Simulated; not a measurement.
## (Hf,Ta)O(O,N): HfTaNO3

A 24-atom cell of (Hf,Ta)O(O,N) started in the polar orthorhombic (Pca2_1) structure, site fractions Hf 0.500, Ta 0.500, O 0.500, N 0.500, short-range order 0.00 among the nearest mixed sites of the first mixed sublattice (the value of a random mix, yet this cell is not random: the metals are clustered in layers, all Ta in one and all Hf in the next, and the results hold for this arrangement), space group P1 at the end.

The mixing enthalpy is taken against the end members in the polar orthorhombic (Pca2_1) type (which need not be the stable form of every end member), relaxed in the same cell and mesh.

Values marked by level come from PBE (plane waves to 420 eV, PAW); PBE with spin-orbit coupling (plane waves to 420 eV, PAW); HSE06 (plane waves to 420 eV, PAW). Geometries and values that name no level are of the first. Values not marked SOC have no spin–orbit coupling; the runs are not spin-polarised; PBE gaps are too small against experiment. Its k-point mesh 4×4×4, Fermi–Dirac width 0.01 eV. HSE06 ran on meshes of its own (3×3×3); its edges and gaps are taken over the mesh and over extra points off it, mostly where PBE has its edges.

```
Quantity                                                                                               Result
----------------------------------------------------------  -------------------------------------------------
volume per atom                                                                                      11.03 Å³
O–Ta bonds (within 1.22 times the sum of covalent radii)         2.129 Å on average, from 1.945 to 2.426 (20)
Hf–O bonds (within 1.22 times the sum of covalent radii)         2.177 Å on average, from 2.041 to 2.347 (20)
N–Ta bonds (within 1.22 times the sum of covalent radii)          2.060 Å on average, from 1.991 to 2.143 (8)
Hf–N bonds (within 1.22 times the sum of covalent radii)          2.200 Å on average, from 2.128 to 2.266 (8)
mixing enthalpy per site of the first mixed sublattice                                                172 meV
departure of the mean lattice parameter from Vegard's line  under 0.15 %, inside the noise of the relaxations
PBE gap over the mesh and listed points off it                                                        2.64 eV
HSE06 gap (3×3×3 mesh)                                                                                3.83 eV
PBE+SOC gap over the mesh and listed points off it                                                    2.61 eV
```

```yaml
crystal:
  lattice:
    - [0.00511, 4.97775, 5.07942]
    - [-0.01330, -4.98437, 5.08589]
    - [5.22125, -4.97141, -0.00104]
  atoms:
    - { symbol: Ta, position: [0.27757, 0.96291, 0.02834] }
    - { symbol: Ta, position: [0.77835, 0.47900, 0.01733] }
    - { symbol: Ta, position: [0.21880, 0.54448, 0.96883] }
    - { symbol: Ta, position: [0.72045, 0.03878, 0.96169] }
    - { symbol: Hf, position: [0.74008, 0.00166, 0.47007] }
    - { symbol: Hf, position: [0.24038, 0.50397, 0.46950] }
    - { symbol: Hf, position: [0.75002, 0.48627, 0.53705] }
    - { symbol: Hf, position: [0.25439, 0.98303, 0.53455] }
    - { symbol: O, position: [0.40996, 0.95174, 0.36991] }
    - { symbol: O, position: [0.90693, 0.45984, 0.36135] }
    - { symbol: O, position: [0.21306, 0.65807, 0.63807] }
    - { symbol: O, position: [0.70344, 0.15074, 0.63706] }
    - { symbol: O, position: [0.52721, 0.34705, 0.12644] }
    - { symbol: O, position: [0.03043, 0.85686, 0.12943] }
    - { symbol: O, position: [0.09806, 0.26891, 0.87197] }
    - { symbol: O, position: [0.59769, 0.78249, 0.87495] }
    - { symbol: N, position: [0.85556, 0.64015, 0.75060] }
    - { symbol: O, position: [0.35405, 0.14223, 0.73861] }
    - { symbol: O, position: [0.89558, 0.09987, 0.25814] }
    - { symbol: N, position: [0.38916, 0.60195, 0.25663] }
    - { symbol: N, position: [0.10905, 0.89248, 0.76836] }
    - { symbol: N, position: [0.61406, 0.37515, 0.78421] }
    - { symbol: O, position: [0.63200, 0.87143, 0.21613] }
    - { symbol: O, position: [0.13570, 0.35293, 0.23077] }
```
